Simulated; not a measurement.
# Ti2N: response to strain

Take Ti2N in the anti-rutile structure (space group P4_2/mnm, No. 136; a = 4.902 Å, c = 3.003 Å) as the base. Axes: x, y, z lie along a, b, c of the conventional cell.

Strains are applied to the cell and any free atomic positions relax.

Calculations: unnamed code, PBEsol, PAW, cutoff 420 eV, no spin-orbit coupling.

Notes on the quantities. pressure: mean of the normal stresses, compression positive; energy relative to the base: free energy F.

```csv
variant,pressure,space group,energy relative to the base,shortest interatomic distance
base,0.0 GPa,P4_2/mnm (No. 136),0 meV/atom,2.058 Å
uniaxial strain ε_xx = −3.33 %,7.7 GPa,Pnnm (No. 58),+14 meV/atom,2.025 Å
tensor shear ε_xz = +0.47 %,0.0 GPa,P2_1/c (No. 14),+0.5 meV/atom,2.053 Å
tensor shear ε_xz = +2.47 %,0.3 GPa,P2_1/c (No. 14),+14 meV/atom,2.033 Å
```

Without a gap, meshes like the base's 10×10×15 leave anisotropic stresses uncertain by several tenths of a GPa, and small strain energies with them. No phonon test of stability was made. The final runs are not spin-polarised.
